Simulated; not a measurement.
For YAl$_{3}$ (Pm-3m), PBEsol, DFPT electron-phonon coupling, linearised Boltzmann equation gives a transport coupling λ_tr = 0.259 and a Drude plasma energy ħω_p = 5.77 eV.

**Question.** Estimate the resistivity at 300 K from the high-temperature formula ρ = 2π λ_tr k_B T / (ħ ε₀ ω_p²), and say how the full Boltzmann solution compares.

**Answer.** The scattering rate is 1/τ = 2π λ_tr k_B T/ħ = 6.39e13 s⁻¹ and ω_p = 8.77e15 s⁻¹, so ρ ≈ 9.39 μΩ·cm. The Boltzmann solution gives 8.30 μΩ·cm, 0.88 times the estimate; it lies lower because k_BT is not large against the phonon energies and the solution lets the distribution adjust.

A metal at this level (no band gap). Only scattering by harmonic phonons is included (no impurities, grain boundaries, electron-electron scattering or thermal expansion). Spin-orbit coupling is left out. The self-energy correction of the phonons between q points moved λ by about 3 %. The run warned that the eigensolver left some states short of its tolerance. Halving the electron mesh (20x20x20) moves the resistivity by up to 9 % at 300 K, the coupling by up to 5 %. Smearing 0.20 eV; phonons on a 3x3x3 q mesh, which this run doesn't test.

Computed structure with no diffraction record at hand here (it may be known, metastable or hypothetical): YAl3 (Pm-3m).
